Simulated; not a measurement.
(Si)1/(Ge)3 zinc blende (001) superlattice on Ge

A (001) superlattice of 1 double layers of Si and 3 of Ge (both in the zinc blende type), in-plane lattice that of Ge; the cell holds Si2Ge6.

Level of theory: PBE (plane waves to 420 eV, PAW). Spin–orbit coupling is left out; PBE gaps are too small against experiment. Its k-point mesh 8×8×3, Fermi–Dirac width 0.01 eV.

The period is 11.23 Å and the in-plane lattice vector comes out as 4.078 Å. The strain of bulk Si held on this lattice, in plane and along the normal is +5.42 %, then -4.19 % and the PBE gap of the superlattice over the mesh and listed points off it is under 0.05 eV.

```yaml
crystal:
  lattice:
    - [4.07765, 0.00000, 0.00000]
    - [0.00000, 4.07765, 0.00000]
    - [0.00000, 0.00000, 11.22866]
  atoms:
    - { symbol: Si, position: [0.00000, 0.00000, 0.00049] }
    - { symbol: Si, position: [0.50000, 0.00000, 0.11631] }
    - { symbol: Ge, position: [0.50000, 0.50000, 0.23833] }
    - { symbol: Ge, position: [0.00000, 0.50000, 0.36666] }
    - { symbol: Ge, position: [0.00000, 0.00000, 0.49446] }
    - { symbol: Ge, position: [0.50000, 0.00000, 0.62234] }
    - { symbol: Ge, position: [0.50000, 0.50000, 0.75015] }
    - { symbol: Ge, position: [0.00000, 0.50000, 0.87847] }
```
